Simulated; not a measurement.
Cell and atoms of amorphous Al30O47 on bcc Mo (110): The frame is taken from a snapshot of dynamics held at 1350 K (mean kinetic temperature of the stretch 1410 K), run with the CHGNet potential and a short-range wall. O atoms were pushed apart under 1.9 Å during the dynamics, to hinder bonds among them. The film was packed at a set density and make-up, and crystal atoms are held in the hot stages. The stretch lasted under a few ps.

```
CELL_PARAMETERS angstrom
      9.48245     0.00000     0.00000
      0.00000     8.94014     0.00000
      0.00000     0.00000    19.04182
ATOMIC_POSITIONS crystal
  Mo 0.99895 0.05261 0.01291
  Mo 0.13692 0.28457 0.02910
  Mo 0.97809 0.51463 0.00771
  Mo 0.14909 0.81709 0.02462
  Mo 0.32710 0.05689 0.99943
  Mo 0.49001 0.28607 0.02695
  Mo 0.31912 0.52889 0.01088
  Mo 0.49281 0.78245 0.03110
  Mo 0.65813 0.01307 0.02553
  Mo 0.83412 0.26718 0.02663
  Mo 0.65990 0.55745 0.02577
  Mo 0.84983 0.79319 0.01253
  Mo 0.16667 0.00000 0.13313
  Mo 0.00000 0.25000 0.13313
  Mo 0.16667 0.50000 0.13313
  Mo 0.00000 0.75000 0.13313
  Mo 0.50000 0.00000 0.13313
  Mo 0.33333 0.25000 0.13313
  Mo 0.50000 0.50000 0.13313
  Mo 0.33333 0.75000 0.13313
  Mo 0.83333 0.00000 0.13313
  Mo 0.66666 0.25000 0.13313
  Mo 0.83333 0.50000 0.13313
  Mo 0.66666 0.75000 0.13313
  Mo 0.00000 0.00000 0.25051
  Mo 0.16667 0.25000 0.25051
  Mo 0.00000 0.50000 0.25051
  Mo 0.16667 0.75000 0.25051
  Mo 0.33333 0.00000 0.25051
  Mo 0.50000 0.25000 0.25051
  Mo 0.33333 0.50000 0.25051
  Mo 0.50000 0.75000 0.25051
  Mo 0.66666 0.00000 0.25051
  Mo 0.83333 0.25000 0.25051
  Mo 0.66666 0.50000 0.25051
  Mo 0.83333 0.75000 0.25051
  Mo 0.20886 0.97856 0.37660
  Mo 0.03477 0.22414 0.38613
  Mo 0.17261 0.50501 0.35522
  Mo 0.99644 0.70614 0.34978
  Mo 0.51145 0.99772 0.38754
  Mo 0.35480 0.21743 0.37102
  Mo 0.49943 0.49015 0.36049
  Mo 0.36910 0.75541 0.35755
  Mo 0.85271 0.03557 0.36767
  Mo 0.66515 0.26233 0.35953
  Mo 0.82378 0.47138 0.38238
  Mo 0.68182 0.72942 0.37986
  Al 0.36674 0.36643 0.73497
  Al 0.56235 0.02976 0.67783
  Al 0.10360 0.49503 0.85034
  Al 0.37377 0.98970 0.55116
  Al 0.17884 0.74107 0.52157
  Al 0.27298 0.68523 0.78328
  Al 0.29408 0.21163 0.86511
  Al 0.72890 0.75544 0.66461
  Al 0.90840 0.68137 0.53267
  Al 0.66986 0.48731 0.54372
  Al 0.46185 0.89245 0.84122
  Al 0.15485 0.54463 0.66411
  Al 0.61037 0.50357 0.72569
  Al 0.89678 0.65385 0.77136
  Al 0.79627 0.39636 0.90650
  Al 0.97477 0.17728 0.84973
  Al 0.43899 0.49978 0.87861
  Al 0.90363 0.30456 0.70246
  Al 0.25920 0.38162 0.55028
  Al 0.65896 0.72220 0.85865
  Al 0.25903 0.02538 0.72552
  Al 0.42182 0.58370 0.49237
  Al 0.74026 0.98595 0.54961
  Al 0.10282 0.08528 0.56098
  Al 0.64288 0.21004 0.79391
  Al 0.90463 0.29811 0.53654
  Al 0.41152 0.75417 0.65347
  Al 0.01981 0.80401 0.89193
  Al 0.52021 0.24434 0.56911
  Al 0.92749 0.00899 0.67867
  O  0.31283 0.18622 0.55762
  O  0.84399 0.74966 0.86380
  O  0.44999 0.58811 0.70330
  O  0.78643 0.18999 0.87612
  O  0.61856 0.87121 0.91024
  O  0.88349 0.82315 0.71092
  O  0.45524 0.69872 0.83728
  O  0.46935 0.30377 0.91543
  O  0.63051 0.53310 0.90503
  O  0.86953 0.48866 0.54347
  O  0.58171 0.03031 0.78766
  O  0.74301 0.33526 0.73972
  O  0.56373 0.06589 0.55422
  O  0.51910 0.36744 0.79939
  O  0.69064 0.29581 0.53343
  O  0.57575 0.83826 0.68939
  O  0.48612 0.20766 0.67402
  O  0.70878 0.63557 0.77384
  O  0.26803 0.53593 0.90179
  O  0.69834 0.89987 0.45420
  O  0.38023 0.77689 0.55315
  O  0.11003 0.98298 0.64971
  O  0.35932 0.01509 0.89552
  O  0.24535 0.38791 0.65288
  O  0.45998 0.41369 0.53189
  O  0.66737 0.52465 0.63903
  O  0.92808 0.45270 0.84107
  O  0.90513 0.07873 0.52107
  O  0.11488 0.26256 0.87722
  O  0.09870 0.28986 0.49663
  O  0.30740 0.89017 0.78567
  O  0.00970 0.79345 0.47454
  O  0.98104 0.23358 0.62094
  O  0.99086 0.51579 0.71467
  O  0.30763 0.18880 0.77367
  O  0.24508 0.56002 0.50059
  O  0.25791 0.48811 0.78483
  O  0.05725 0.64856 0.58671
  O  0.38094 0.97610 0.65215
  O  0.73716 0.03856 0.64492
  O  0.23739 0.71795 0.68215
  O  0.10286 0.68569 0.82059
  O  0.60419 0.62563 0.48083
  O  0.96851 0.14453 0.74722
  O  0.03469 0.98608 0.86024
  O  0.20267 0.93819 0.51074
  O  0.78073 0.78834 0.57096
```

The numbers are results of PBE, scalar-relativistic without spin-orbit coupling (plane waves to 420 eV, PAW), not measurements. Sampling: a 2×2×1 Γ-centred mesh; Fermi-Dirac width 0.1 eV; no spin polarisation.

**Question.** What static pressure (without the ions' kinetic part) does the frame have on this sampling and cutoff?

**Answer.** 11.6 kbar

**Question.** Predict the force on each atom.

**Answer.** 
```csv
atom,Fx,Fy,Fz
Mo1,-0.45,-2.33,-1.08
Mo2,2.63,-0.22,-2.51
Mo3,0.45,1.07,1.95
Mo4,1.26,-1.61,-0.26
Mo5,0.08,-1.57,0.21
Mo6,-0.17,-1.03,-2.41
Mo7,-0.99,0.15,0.93
Mo8,-0.32,-1.18,-2.61
Mo9,0.36,-0.10,-1.93
Mo10,-1.06,-0.36,-0.28
Mo11,0.03,-2.26,-1.74
Mo12,-0.58,-0.92,0.39
Mo13,0.01,0.73,0.15
Mo14,-0.67,0.43,2.52
Mo15,0.07,1.11,-0.23
Mo16,-0.29,-0.16,0.01
Mo17,-0.55,1.45,0.82
Mo18,-0.34,0.49,0.57
Mo19,-0.15,1.00,0.90
Mo20,-0.47,0.16,1.00
Mo21,0.08,0.34,0.04
Mo22,-0.12,0.95,1.07
Mo23,0.05,0.98,0.11
Mo24,0.48,0.99,1.23
Mo25,0.38,0.41,1.16
Mo26,0.07,-0.74,0.79
Mo27,-0.50,-1.85,-0.95
Mo28,0.43,0.55,-0.47
Mo29,0.21,0.19,0.21
Mo30,-0.17,-0.77,-0.21
Mo31,-0.06,-0.35,-0.51
Mo32,1.45,0.38,-0.39
Mo33,0.11,-0.38,1.06
Mo34,0.37,0.08,0.14
Mo35,0.40,-0.01,-0.02
Mo36,-0.71,0.06,0.04
Mo37,-1.38,0.68,-0.06
Mo38,0.14,0.88,-0.78
Mo39,0.67,-0.86,1.59
Mo40,0.50,2.87,3.83
Mo41,1.60,-0.58,-1.37
Mo42,-0.60,0.40,-0.62
Mo43,0.90,0.71,0.17
Mo44,-1.35,-0.51,1.01
Mo45,-0.80,-1.31,0.77
Mo46,0.35,-0.62,1.01
Mo47,0.50,0.30,-2.03
Mo48,-0.44,0.48,0.53
Al49,0.20,-1.40,-2.46
Al50,-0.56,0.74,1.46
Al51,2.32,-1.74,0.79
Al52,0.31,-0.32,0.35
Al53,-1.69,0.34,0.71
Al54,1.75,2.43,-2.03
Al55,1.55,-1.93,1.77
Al56,1.43,-0.97,-1.01
Al57,2.00,-0.47,-0.24
Al58,0.96,0.93,0.94
Al59,0.06,4.30,0.80
Al60,-4.39,4.09,0.01
Al61,0.97,-1.81,0.46
Al62,1.58,0.49,1.25
Al63,-1.11,0.64,-0.72
Al64,-3.50,-4.76,-2.38
Al65,3.84,-1.07,-0.40
Al66,2.40,2.01,-0.68
Al67,-1.09,-1.84,-0.28
Al68,2.05,-2.92,0.64
Al69,-0.80,-0.53,-2.48
Al70,1.53,3.32,-1.66
Al71,0.61,-0.23,-1.85
Al72,-0.81,0.49,-0.18
Al73,0.84,0.50,1.76
Al74,-0.16,-2.09,-0.50
Al75,-0.34,0.91,0.07
Al76,-0.78,1.03,-0.78
Al77,-0.62,0.80,1.88
Al78,0.36,-0.47,0.87
O79,0.21,-0.58,-0.25
O80,1.85,-0.42,-0.30
O81,-0.17,-2.02,0.71
O82,-0.32,2.23,-1.23
O83,-2.14,1.14,0.91
O84,-0.39,-1.19,0.20
O85,0.04,-1.98,-0.05
O86,-2.68,-0.28,-0.17
O87,1.30,0.33,-0.26
O88,-1.50,1.21,-1.82
O89,-0.73,-0.44,-1.03
O90,-1.02,-0.19,-0.21
O91,-1.61,-4.25,-1.10
O92,-0.78,2.11,-1.72
O93,1.16,-0.54,0.44
O94,-0.68,-2.40,-0.96
O95,1.22,4.07,-1.05
O96,-0.36,-0.13,-1.47
O97,-1.08,-0.14,2.71
O98,-0.41,1.29,-1.73
O99,1.12,-1.72,0.99
O100,-0.31,1.43,-0.08
O101,-0.79,2.21,1.94
O102,1.21,-1.05,-2.00
O103,-1.00,0.09,1.69
O104,1.21,2.08,-1.53
O105,-1.54,0.04,0.41
O106,0.32,0.28,0.36
O107,4.08,3.59,0.82
O108,-0.89,-0.53,0.91
O109,-0.27,-1.10,-0.65
O110,-0.46,-2.02,-1.56
O111,-1.18,1.15,0.28
O112,-0.57,-1.36,-0.47
O113,-1.14,0.21,-0.45
O114,-1.51,-1.63,0.29
O115,-0.79,-1.52,-0.57
O116,2.36,0.14,0.77
O117,-1.19,-1.29,-0.40
O118,3.24,0.16,0.21
O119,-0.70,-0.80,1.57
O120,-2.26,1.22,0.84
O121,0.80,-1.04,0.34
O122,-0.59,0.74,1.42
O123,-0.25,0.87,0.92
O124,0.26,2.72,0.37
O125,-1.34,0.76,2.11
```
(forces in eV/Å)
